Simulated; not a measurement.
Consider GaP in the zinc blende structure (space group F-43m, No. 216; a = 5.506 Å).

Modification: the cell is scaled by 0.9907 in all directions, atoms relaxed at fixed cell.

Levels (PAW): PBE (420 eV, scalar-relativistic without spin-orbit coupling); r2SCAN (500 eV, scalar-relativistic without spin-orbit coupling); HSE06 (420 eV, spin-orbit coupling left out); PBE+SOC (420 eV, with spin-orbit coupling).

One geometry, relaxed with PBE, under each level:

Notes on the quantities. hole mass: degenerate bands, along [100].

The valence-band top lists the three highest levels at Γ (Kramers pairs under SOC), from the VBM.

| level | band gap | lowest conduction level above the VBM at special points | valence-band top at Γ | electron mass | hole mass | pressure |
|---|---|---|---|---|---|---|
| PBE | 1.60 eV | X 1.66 eV; L 1.67 eV; Γ 1.81 eV; U 2.19 eV | 0.00, 0.00, 0.00 eV | 1.1 mₑ along k, 0.23 mₑ across (off the special points) | 0.11, 0.41, 0.41 mₑ (at Γ) | 23.0 kbar |
| r2SCAN | 1.85 eV | X 1.91 eV; L 2.04 eV; Γ 2.34 eV; U 2.47 eV | – | 1.1 mₑ along k, 0.23 mₑ across (off the special points) | 0.12, 0.37, 0.37 mₑ (at Γ) | -1.7 kbar |
| HSE06 | ? | ? | – | – | – | – |
| PBE+SOC | 1.57 eV | X 1.63 eV; L 1.64 eV; Γ 1.78 eV; U 2.16 eV | 0.00, 0.00, -0.08 eV | 1.1 mₑ along k, 0.23 mₑ across (off the special points) | 0.14, 0.40 mₑ (at Γ) | 22.8 kbar |

Problem. Give the withheld HSE06 results.

Solution. 
- HSE06, band gap: 2.26 eV
- HSE06, lowest conduction level above the VBM at special points: X 2.29 eV; L 2.50 eV; Γ 2.77 eV

Single points use the geometry relaxed with PBE. Their cutoffs differ, which shifts pressures a little. HSE06 gaps are upper bounds (no full band path). Differences between runs with and without spin-orbit coupling are approximate. The cells carry an imposed strain or load. Effective masses come from finite differences of ±0.01 Å⁻¹. Along k means along the line from Γ to the band edge. Whether these cells are dynamically stable was not tested. The real GaP has an indirect gap at ambient pressure. PBE gives one in this compressed cell, but in the uncompressed cell (a = 5.506 Å) it puts the conduction-band minimum at Γ, which makes the gap direct.
